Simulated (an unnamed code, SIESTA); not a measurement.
An unnamed-code input for a self-consistent single point of ZnGe₃ (Pm-3m, 4 atoms in the cell) (DFT, PBEsol, plane waves, PAW files made with PBE):

Unnamed-code input:
```yaml
crystal:
  lattice:
    - [4.137913, 0.000000, 0.000000]
    - [0.000000, 4.137913, 0.000000]
    - [0.000000, 0.000000, 4.137913]
  atoms:
    - { symbol: Zn, position: [0.000000, 0.000000, 0.000000] }
    - { symbol: Ge, position: [0.000000, 0.500000, 0.500000] }
    - { symbol: Ge, position: [0.500000, 0.000000, 0.500000] }
    - { symbol: Ge, position: [0.500000, 0.500000, 0.000000] }
basis:
  ecutwfc: 420.0
kpoints:
  mp_grid: { grid: [10, 10, 10] }
hamiltonian:
  xc: pbesol
  pseudopotentials: { paw: { folder: ./paw }, kind: paw }
scf:
  occupations: { method: gaussian, width: 0.136 }
output:
  forces: true
  eigenvalues: true
  stress: true
```

### Question
Write the same calculation as an input for SIESTA.

### Answer
This is the input that was run; spellings and numerical settings could be chosen otherwise.

```
# files in the folder: Zn.psml Ge.psml (PseudoDojo PBEsol standard)
SystemName  ZnGe3
SystemLabel siesta

NumberOfAtoms                4
NumberOfSpecies              2
%block ChemicalSpeciesLabel
  1 30 Zn
  2 32 Ge
%endblock ChemicalSpeciesLabel
LatticeConstant              1.0 Ang
%block LatticeVectors
     4.137913000    0.000000000    0.000000000
     0.000000000    4.137913000    0.000000000
     0.000000000    0.000000000    4.137913000
%endblock LatticeVectors
AtomicCoordinatesFormat      Fractional
%block AtomicCoordinatesAndAtomicSpecies
     0.000000000    0.000000000    0.000000000  1
     0.000000000    0.500000000    0.500000000  2
     0.500000000    0.000000000    0.500000000  2
     0.500000000    0.500000000    0.000000000  2
%endblock AtomicCoordinatesAndAtomicSpecies

XC.functional                GGA
XC.authors                   PBEsol
PAO.BasisSize                DZP
PAO.EnergyShift              0.01 Ry
MeshCutoff                   350 Ry
%block kgrid.MonkhorstPack
   10   0   0  0.0
    0  10   0  0.0
    0   0  10  0.0
%endblock kgrid.MonkhorstPack
OccupationFunction           MP
OccupationMPOrder            0
ElectronicTemperature        136.0 meV

MaxSCFIterations             150
SCF.Mixer.Method             Pulay
SCF.Mixer.Weight             0.1
SCF.Mixer.History            6
SCF.DM.Tolerance             1.0E-05
Diag.ParallelOverK           true
WriteForces                  true
Charge.Mulliken              end
```

Basis, cutoffs, solver keys and any potentials are the target program's own. This input uses DFT, GGA PBEsol, numerical atomic orbitals DZP, PseudoDojo PBEsol standard norm-conserving potentials (rewritten from UPF to PSML). Both were run: pressure -0.26 GPa in the unnamed code and 3.30 in SIESTA. The unnamed code's pressure is the one without its finite-basis correction.

On the unnamed code: the starting cell comes from a database of computed structures (which also holds hypothetical and non-ambient phases and stackings), without a prior relaxation at this level. For this run, on top of that: lattice scaled by 0.98.

On SIESTA: the starting cell comes from a database of computed structures (which also holds hypothetical and non-ambient phases and stackings), without a prior relaxation at this level. For this run, on top of that: lattice scaled by 0.98. Values carry the incompleteness of an atom-centred basis. With a pressure of about 3 GPa the cell is away from its equilibrium volume at this level.
